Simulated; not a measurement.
# Response to strain in Pd

Base system: Pd in the fcc (Cu type) structure (space group Fm-3m, No. 225; relaxed with 0.1 eV smearing).

```yaml
crystal:
  lattice:
    - [0.00000, 1.97275, 1.97275]
    - [1.97275, 0.00000, 1.97275]
    - [1.97275, 1.97275, 0.00000]
  atoms:
    - { symbol: Pd, position: [0.00000, 0.00000, 0.00000] }
```

Cartesian axes are those of the cell as printed.

Strains are applied to the cell and any free atomic positions relax; under biaxial strain the out-of-plane vector relaxes too.

Calculations: plane-wave PAW DFT at the PBE level (unnamed code 420 eV), without spin-orbit coupling.

| biaxial strain, plane normal [001], relaxed out of plane (%) | out-of-plane strain (%) |
|---|---|
| 0 | 0.00 |
| 0.5 | -0.74 |
| 1 | -1.48 |
| 1.5 | -2.22 |
| 2 | ? |
| 2.5 | -3.73 |
| 3 | -4.49 |

Question: Fit ε⊥ = −νε + γε² (strains in %) to the rows shown and predict the withheld row.

Answer: Least squares on the printed values gives ν = 1.47 (the biaxial Poisson response) and γ = -0.009 (largest residual 0.00 %); this predicts -2.97 %, and the run gives -2.97 %, in agreement.

No phonon test of stability was made. All final runs are without spin polarisation.
